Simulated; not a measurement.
A periodic model of liquid or glassy (it is in mid-quench) Si$_{56}$O$_{56}$C$_{28}$: The frame is taken from the quench, at a set temperature of 2392 K (mean kinetic temperature of the ramp that ends there 2498 K), run with the CHGNet potential and a short-range wall. O atoms were pushed apart under 1.9 Å during the dynamics, to hinder bonds among them. The volume is set by the preparation, not predicted. It is a model cell: composition and starting density were chosen by hand, and all elements were melted together. Levels lie close to the Fermi energy in this frame, and no moments were tried. The stretch lasted under a few ps.

```yaml
crystal:
  lattice:
    - [12.58646, 0.00000, 0.00000]
    - [0.00000, 12.58646, 0.00000]
    - [0.00000, 0.00000, 12.58646]
  atoms:
    - { symbol: Si, position: [0.55917, 0.32399, 0.28119] }
    - { symbol: Si, position: [0.13256, 0.26010, 0.25733] }
    - { symbol: Si, position: [0.15115, 0.94515, 0.93620] }
    - { symbol: Si, position: [0.41719, 0.55529, 0.25315] }
    - { symbol: Si, position: [0.95396, 0.54401, 0.77356] }
    - { symbol: Si, position: [0.49756, 0.12525, 0.03271] }
    - { symbol: Si, position: [0.78371, 0.40297, 0.88183] }
    - { symbol: Si, position: [0.77742, 0.56429, 0.06825] }
    - { symbol: Si, position: [0.36765, 0.91493, 0.82532] }
    - { symbol: Si, position: [0.22815, 0.06829, 0.75894] }
    - { symbol: Si, position: [0.01007, 0.63618, 0.32323] }
    - { symbol: Si, position: [0.48378, 0.65094, 0.60662] }
    - { symbol: Si, position: [0.33430, 0.43131, 0.06150] }
    - { symbol: Si, position: [0.97699, 0.21835, 0.06859] }
    - { symbol: Si, position: [0.67619, 0.60063, 0.43591] }
    - { symbol: Si, position: [0.73177, 0.17573, 0.26395] }
    - { symbol: Si, position: [0.93627, 0.64238, 0.11601] }
    - { symbol: Si, position: [0.34061, 0.08180, 0.43157] }
    - { symbol: Si, position: [0.41229, 0.80636, 0.06647] }
    - { symbol: Si, position: [0.16600, 0.84011, 0.44773] }
    - { symbol: Si, position: [0.18620, 0.55701, 0.65354] }
    - { symbol: Si, position: [0.37805, 0.25253, 0.25402] }
    - { symbol: Si, position: [0.51723, 0.98307, 0.61431] }
    - { symbol: Si, position: [0.54339, 0.76411, 0.17748] }
    - { symbol: Si, position: [0.56720, 0.51392, 0.09820] }
    - { symbol: Si, position: [0.84591, 0.21741, 0.85934] }
    - { symbol: Si, position: [0.33394, 0.38836, 0.61306] }
    - { symbol: Si, position: [0.47429, 0.26666, 0.55976] }
    - { symbol: Si, position: [0.89362, 0.69789, 0.49329] }
    - { symbol: Si, position: [0.25256, 0.63253, 0.41250] }
    - { symbol: Si, position: [0.20118, 0.74076, 0.82519] }
    - { symbol: Si, position: [0.78820, 0.05382, 0.02426] }
    - { symbol: Si, position: [0.66186, 0.53254, 0.76110] }
    - { symbol: Si, position: [0.43913, 0.25615, 0.90919] }
    - { symbol: Si, position: [0.76641, 0.47427, 0.57808] }
    - { symbol: Si, position: [0.94165, 0.38870, 0.18582] }
    - { symbol: Si, position: [0.77656, 0.41686, 0.35740] }
    - { symbol: Si, position: [0.98148, 0.89223, 0.53499] }
    - { symbol: Si, position: [0.13484, 0.24440, 0.62037] }
    - { symbol: Si, position: [0.23465, 0.08422, 0.09271] }
    - { symbol: Si, position: [0.31676, 0.81646, 0.56445] }
    - { symbol: Si, position: [0.13896, 0.26949, 0.96885] }
    - { symbol: Si, position: [0.73616, 0.84030, 0.57846] }
    - { symbol: Si, position: [0.97110, 0.12472, 0.35458] }
    - { symbol: Si, position: [0.72045, 0.76301, 0.84149] }
    - { symbol: Si, position: [0.48286, 0.14132, 0.79783] }
    - { symbol: Si, position: [0.52170, 0.83079, 0.33998] }
    - { symbol: Si, position: [0.26222, 0.94224, 0.24310] }
    - { symbol: Si, position: [0.01388, 0.37592, 0.77812] }
    - { symbol: Si, position: [0.96835, 0.84810, 0.03544] }
    - { symbol: Si, position: [0.71101, 0.82584, 0.13510] }
    - { symbol: Si, position: [0.91607, 0.16138, 0.64826] }
    - { symbol: Si, position: [0.06880, 0.59300, 0.92763] }
    - { symbol: Si, position: [0.59364, 0.97096, 0.87218] }
    - { symbol: Si, position: [0.91308, 0.79796, 0.72271] }
    - { symbol: Si, position: [0.87900, 0.02647, 0.83476] }
    - { symbol: O, position: [0.94514, 0.89326, 0.81625] }
    - { symbol: O, position: [0.64758, 0.86530, 0.80415] }
    - { symbol: O, position: [0.86736, 0.26561, 0.14995] }
    - { symbol: O, position: [0.99274, 0.33529, 0.02839] }
    - { symbol: O, position: [0.96905, 0.67934, 0.77303] }
    - { symbol: O, position: [0.46748, 0.19739, 0.67618] }
    - { symbol: O, position: [0.62526, 0.12361, 0.34852] }
    - { symbol: O, position: [0.94057, 0.51208, 0.14679] }
    - { symbol: O, position: [0.69725, 0.54055, 0.33485] }
    - { symbol: O, position: [0.11290, 0.33850, 0.86419] }
    - { symbol: O, position: [0.31544, 0.84963, 0.18021] }
    - { symbol: O, position: [0.21411, 0.33965, 0.57854] }
    - { symbol: O, position: [0.07637, 0.15623, 0.28049] }
    - { symbol: O, position: [0.03776, 0.94010, 0.99479] }
    - { symbol: O, position: [0.85907, 0.50409, 0.86458] }
    - { symbol: O, position: [0.00586, 0.07302, 0.82426] }
    - { symbol: O, position: [0.77184, 0.44553, 0.00710] }
    - { symbol: O, position: [0.24620, 0.29133, 0.31863] }
    - { symbol: O, position: [0.88880, 0.40220, 0.30319] }
    - { symbol: O, position: [0.84684, 0.12475, 0.29372] }
    - { symbol: O, position: [0.32324, 0.55359, 0.13519] }
    - { symbol: O, position: [0.82853, 0.22232, 0.72956] }
    - { symbol: O, position: [0.61478, 0.64957, 0.78538] }
    - { symbol: O, position: [0.49713, 0.29987, 0.39128] }
    - { symbol: O, position: [0.30447, 0.79370, 0.82351] }
    - { symbol: O, position: [0.66016, 0.46863, 0.64462] }
    - { symbol: O, position: [0.09619, 0.37785, 0.21512] }
    - { symbol: O, position: [0.23121, 0.14342, 0.65346] }
    - { symbol: O, position: [0.76507, 0.77594, 0.71060] }
    - { symbol: O, position: [0.41156, 0.02732, 0.52692] }
    - { symbol: O, position: [0.16388, 0.98444, 0.16030] }
    - { symbol: O, position: [0.37855, 0.59630, 0.36116] }
    - { symbol: O, position: [0.36375, 0.07879, 0.79449] }
    - { symbol: O, position: [0.45199, 0.39533, 0.52532] }
    - { symbol: O, position: [0.19568, 0.59574, 0.51557] }
    - { symbol: O, position: [0.02080, 0.26532, 0.67559] }
    - { symbol: O, position: [0.24377, 0.37778, 0.97274] }
    - { symbol: O, position: [0.71230, 0.03473, 0.92144] }
    - { symbol: O, position: [0.99804, 0.67640, 0.99131] }
    - { symbol: O, position: [0.86935, 0.49160, 0.65971] }
    - { symbol: O, position: [0.59284, 0.07191, 0.77817] }
    - { symbol: O, position: [0.33249, 0.33198, 0.15815] }
    - { symbol: O, position: [0.08751, 0.72269, 0.30809] }
    - { symbol: O, position: [0.11812, 0.47351, 0.71676] }
    - { symbol: O, position: [0.85259, 0.91311, 0.54403] }
    - { symbol: O, position: [0.18965, 0.65089, 0.93622] }
    - { symbol: O, position: [0.20624, 0.05206, 0.97216] }
    - { symbol: O, position: [0.78241, 0.37518, 0.48983] }
    - { symbol: O, position: [0.28909, 0.77277, 0.41880] }
    - { symbol: O, position: [0.42541, 0.93710, 0.70883] }
    - { symbol: O, position: [0.67639, 0.34871, 0.29345] }
    - { symbol: O, position: [0.34311, 0.51843, 0.67844] }
    - { symbol: O, position: [0.75968, 0.71036, 0.51960] }
    - { symbol: O, position: [0.20299, 0.93462, 0.35463] }
    - { symbol: O, position: [0.89728, 0.70029, 0.36050] }
    - { symbol: O, position: [0.19474, 0.94622, 0.71176] }
    - { symbol: C, position: [0.90391, 0.93597, 0.20131] }
    - { symbol: C, position: [0.70578, 0.94342, 0.34119] }
    - { symbol: C, position: [0.51655, 0.78537, 0.58568] }
    - { symbol: C, position: [0.54531, 0.62047, 0.18031] }
    - { symbol: C, position: [0.37542, 0.08038, 0.23008] }
    - { symbol: C, position: [0.62623, 0.01318, 0.35827] }
    - { symbol: C, position: [0.84908, 0.94878, 0.12448] }
    - { symbol: C, position: [0.94701, 0.94126, 0.29608] }
    - { symbol: C, position: [0.46107, 0.37681, 0.97744] }
    - { symbol: C, position: [0.02185, 0.05542, 0.70472] }
    - { symbol: C, position: [0.62591, 0.11632, 0.09356] }
    - { symbol: C, position: [0.48080, 0.98719, 0.98570] }
    - { symbol: C, position: [0.13988, 0.19628, 0.11084] }
    - { symbol: C, position: [0.72602, 0.11482, 0.12304] }
    - { symbol: C, position: [0.42497, 0.05837, 0.31304] }
    - { symbol: C, position: [0.16547, 0.79190, 0.59788] }
    - { symbol: C, position: [0.36777, 0.13239, 0.12831] }
    - { symbol: C, position: [0.69822, 0.86217, 0.27616] }
    - { symbol: C, position: [0.40586, 0.89885, 0.96260] }
    - { symbol: C, position: [0.54290, 0.45540, 0.96709] }
    - { symbol: C, position: [0.14230, 0.92378, 0.61707] }
    - { symbol: C, position: [0.61751, 0.49228, 0.88907] }
    - { symbol: C, position: [0.98464, 0.97270, 0.39537] }
    - { symbol: C, position: [0.59511, 0.85813, 0.57585] }
    - { symbol: C, position: [0.89202, 0.12753, 0.95631] }
    - { symbol: C, position: [0.15474, 0.72604, 0.68606] }
    - { symbol: C, position: [0.02789, 0.97927, 0.62963] }
    - { symbol: C, position: [0.53133, 0.97138, 0.33346] }
```

The numbers are results of PBE, scalar-relativistic without spin-orbit coupling (plane waves to 420 eV, PAW), not measurements. Sampling: the zone centre alone; Fermi-Dirac width 0.1 eV; no spin polarisation. One k-point is coarse where levels lie close to the Fermi energy, as here: forces can move by some tenths of an eV/Å on a denser mesh.

Q: What static pressure (without the ions' kinetic part) does the frame have on this sampling and cutoff?

A: 3.24 GPa

Q: What forces act on the atoms?

A: 
```tsv
atom	Fx	Fy	Fz
Si1	-7.07	-0.78	-1.18
Si2	5.48	5.22	-3.86
Si3	0.88	-2.25	-2.99
Si4	2.27	-1.06	-6.49
Si5	-2.85	-0.46	0.36
Si6	-1.88	-0.55	0.85
Si7	-1.50	-0.74	1.67
Si8	-3.11	-1.53	-1.37
Si9	-0.96	-1.19	0.10
Si10	-0.34	0.02	0.68
Si11	-3.76	-4.04	-0.10
Si12	-0.39	-0.18	-0.35
Si13	-0.60	-3.12	1.12
Si14	-1.86	-3.33	0.70
Si15	-1.88	3.14	6.76
Si16	0.47	-2.15	-0.39
Si17	0.38	2.18	0.25
Si18	-0.15	1.07	2.11
Si19	-2.31	0.80	1.48
Si20	-1.25	1.01	-0.79
Si21	3.53	3.68	-1.13
Si22	-2.54	1.95	-0.89
Si23	-2.58	0.58	-0.81
Si24	-0.05	-1.17	-0.74
Si25	2.28	0.25	0.83
Si26	-0.43	3.67	-0.25
Si27	2.80	1.95	1.08
Si28	-0.58	-0.73	-0.81
Si29	0.93	-0.70	-0.43
Si30	1.55	1.21	-3.73
Si31	-6.41	-1.74	1.86
Si32	2.99	-2.09	-1.04
Si33	-2.33	-0.95	2.69
Si34	-1.17	0.79	2.51
Si35	2.96	1.63	-2.95
Si36	3.25	-1.92	-1.96
Si37	-3.02	0.99	2.06
Si38	-0.82	-0.49	-2.77
Si39	3.62	-3.39	-2.39
Si40	-3.21	0.82	1.22
Si41	1.86	-0.39	0.07
Si42	2.63	4.17	2.49
Si43	2.38	-1.58	-0.24
Si44	-1.48	-1.67	2.08
Si45	-1.58	-1.62	-0.26
Si46	0.07	0.36	-3.57
Si47	0.44	-1.23	0.52
Si48	-2.10	1.31	-1.79
Si49	1.70	-1.79	1.43
Si50	-3.54	-2.29	1.55
Si51	1.19	0.12	0.65
Si52	0.14	-1.19	-1.21
Si53	1.72	-1.31	-0.69
Si54	2.65	0.97	1.19
Si55	1.64	0.39	0.58
Si56	1.27	-2.23	-1.15
O57	-2.50	-1.58	-0.08
O58	-2.98	3.05	2.52
O59	3.00	1.87	0.58
O60	1.65	2.09	-1.21
O61	-1.46	-1.10	-0.62
O62	1.22	0.88	-0.78
O63	3.10	0.64	-0.20
O64	-0.21	-1.32	-0.79
O65	3.81	-5.02	-4.60
O66	-2.17	-0.71	-3.37
O67	2.36	-1.84	-1.36
O68	-0.56	0.45	0.05
O69	-3.50	-3.64	2.69
O70	1.09	2.35	0.23
O71	1.87	3.39	-2.10
O72	2.78	-0.24	-3.13
O73	0.65	-0.97	2.09
O74	0.67	-2.19	0.11
O75	-0.52	0.07	1.01
O76	1.44	0.53	1.81
O77	1.18	-2.43	0.07
O78	-0.05	-0.13	-0.64
O79	1.62	2.12	-1.38
O80	0.30	-0.78	-1.28
O81	7.39	2.64	-1.20
O82	-1.85	-0.07	2.64
O83	-4.93	0.07	1.12
O84	-2.04	3.22	-0.99
O85	3.44	0.54	-1.87
O86	1.93	-1.67	1.66
O87	2.78	0.92	0.27
O88	-2.38	0.93	3.52
O89	-0.95	-0.56	1.65
O90	-2.47	0.81	3.34
O91	-0.80	-2.56	3.39
O92	0.04	2.56	1.47
O93	0.66	0.65	2.62
O94	-1.05	-2.34	0.18
O95	-0.81	-0.76	1.89
O96	0.09	0.87	0.04
O97	-0.98	-1.26	0.40
O98	0.88	1.90	-1.07
O99	6.13	5.50	0.47
O100	-0.41	-0.37	-1.01
O101	-6.25	-1.02	0.54
O102	-0.24	1.05	-3.24
O103	1.46	1.17	0.32
O104	-0.09	0.53	-2.11
O105	-0.75	-1.56	0.89
O106	1.39	-1.98	-0.12
O107	7.24	0.98	1.23
O108	-4.04	-2.01	-1.98
O109	-0.16	2.54	-0.33
O110	-0.17	-0.48	1.48
O111	-1.25	0.04	1.19
O112	1.37	-0.09	-0.96
C113	4.59	0.01	7.63
C114	1.73	-2.08	-0.82
C115	2.23	0.61	-0.41
C116	-2.49	0.55	2.00
C117	-3.74	0.86	-7.09
C118	-1.49	3.70	-0.78
C119	-5.06	0.52	-8.71
C120	1.49	0.76	3.06
C121	0.83	3.74	0.70
C122	-3.04	2.87	0.76
C123	-0.34	0.80	0.11
C124	2.02	-1.28	-2.29
C125	-1.64	0.68	-1.91
C126	-5.21	3.23	4.29
C127	5.92	-4.40	6.24
C128	-0.88	2.08	1.34
C129	1.23	-2.12	1.23
C130	0.90	-0.47	0.43
C131	0.41	2.66	-1.74
C132	0.73	-0.39	-2.73
C133	-0.50	-1.75	1.09
C134	-1.44	-2.59	0.73
C135	-1.52	-0.91	-3.68
C136	-1.17	0.46	-0.14
C137	0.50	0.49	2.72
C138	0.65	-3.19	0.30
C139	4.72	-1.40	0.70
C140	-4.73	2.45	-0.68
```
(forces in eV/Å)
